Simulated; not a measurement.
## Ge: 7 layers

Take Ge in the diamond structure (space group Fd-3m, No. 227; a = 5.762 Å) as the base. Axes: x, y, z lie along the cube axes.

One thing is altered: a free-standing slab of 7 layers (14 atoms, 2 a layer) is cut normal to [110], with 15 Å of vacuum and the in-plane cell held at bulk.

All numbers come from PBE (plane waves to 420 eV, PAW, without spin-orbit coupling). k-mesh 12×8×1 (Γ-centred); smearing 0.05 eV (Fermi–Dirac), for the changed cell.

The layer's space group (with vacuum) comes out as Pmma (No. 51) and the band gap is still zero. The excess energy per area of both faces (slab less bulk energy over the cell's area: twice a surface energy) is 2.5 J/m² (uncertain by up to 0.10 J/m²) and the thickness between the outermost nuclei amounts to 12.32 Å. The change of the spacing d12 from its bulk value of 2.037 Å comes out as -0.1 %.

Final structure:

```xyz
14
Lattice="4.0741 0.0000 0.0000 0.0000 5.7617 0.0000 0.0000 0.0000 27.2224" Properties=species:S:1:pos:R:3 pbc="T T T"
Ge     1.0185     4.2977     7.4522
Ge     3.0556     2.9044     7.4522
Ge     3.0556     7.2171     9.4873
Ge     5.0927     5.7467     9.4873
Ge     5.0927    10.0835    11.5567
Ge     7.1297     8.6419    11.5567
Ge     7.1297    12.9662    13.6112
Ge     9.1668    11.5210    13.6112
Ge     9.1668    15.8452    15.6657
Ge    11.2038    14.4036    15.6657
Ge    11.2038    18.7405    17.7351
Ge    13.2409    17.2700    17.7351
Ge    13.2409    21.5827    19.7702
Ge    15.2780    20.1895    19.7702
```

Slab and bulk use different k-meshes, which limits the precision of the excess energy. Whether these cells are dynamically stable was not tested. The zero or small gap of Ge can change with the level of theory.

The program is a first-principles code.
